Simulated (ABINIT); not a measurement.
# Variants of one calculation on a sheet of ZrSe2 (3 atoms in the cell)

```
ZrSe2
1.0
    3.81260     0.00000     0.00000
   -1.90630     3.30181     0.00000
    0.00000     0.00000    17.09987
Zr Se
1 2
Direct
  0.99352   0.98987   0.50139
  0.34090   0.67284   0.58953
  0.66558   0.33729   0.40908
```

Base run A: PBEsol, PAW (JTH v2.0 PBE PAW, files made for PBE) run with ABINIT 10.0.3, self-consistent single point.

Its settings: pseudos = [Zr.GGA_PBE-JTH.xml, Se.GGA_PBE-JTH.xml]; ecut = 20 Ha; pawecutdg = 40 Ha; pawxcdev = 0; ixc = -116133; occopt = 6; tsmear = 0.2 eV; ngkpt = 4 4 1; nshiftk = 1; shiftk = 0 0 0; potentials = JTH v2.0 PBE PAW; nband = 17; kptopt = 1; nstep = 50; toldfe = 1e-09 Ha; diemac = 20.

The starting cell was generated: these elements placed on a structure prototype, without a prior relaxation; it need not be a known phase or ordering of this composition. Its atoms were displaced at random. The potentials were made for another functional than the one used.

ΔF is the free energy per atom less that of run A. A dash stands where there is no value to compare (another energy zero or no entropy term, no result, no spin, no clean gap, or a mesh too coarse for one). Total energies depend on the potentials, the functional and any Hubbard or dispersion term, so they are compared only between runs that share all of them.

Runs:
- B: tsmear: 0.2 eV → 0.8 eV
- C: toldfe: 1e-09 Ha → 3.7e-14 Ha
- D: ngkpt: 4 4 1 → 3 3 1; shiftk: 0 0 0 → 0.5 0.5 0
- E: kptopt: 1 → 2
- F: pawecutdg: 40 Ha → 25 Ha
- G: nline: default → 1
- H: diemac: 20 → 30
- I: ixc: -116133 → 23 [Wu-Cohen GGA]

| run | ΔF (meV/atom) | largest force (eV/Å) | gap on the mesh (eV) | k-points | ending |
|---|---|---|---|---|---|
| A | 0.00 | 0.480 | 0.535 | 10 | converged |
| B | 14.8 | 0.469 | – | 10 | converged |
| C | – | – | – | 10 | not converged |
| D | -52.8 | 0.516 | 1.197 | 5 | converged |
| E | 0.00 | 0.480 | 0.535 | 10 | converged |
| F | -4.5 | 0.481 | 0.535 | 10 | converged |
| G | 0.00 | 0.480 | 0.535 | 10 | converged |
| H | 0.00 | 0.480 | 0.535 | 10 | converged |
| I | – | 0.482 | 0.540 | 10 | converged |

Run B against A: The free energy rises by 14.8 meV/atom and the largest force goes from 0.480 to 0.469 eV/Å.

Run F against A: The free energy falls by 4.5 meV/atom, the largest force moves little (0.480 to 0.481 eV/Å) and the gap on the mesh stays at 0.535 eV.

Run D against A: The free energy falls by 52.8 meV/atom, the largest force goes from 0.480 to 0.516 eV/Å and the gap on the mesh goes from 0.535 to 1.197 eV. The shifted mesh leaves out Γ, which run A's mesh holds, so the wider gap comes from the choice of k-points and not from a change in the sheet.
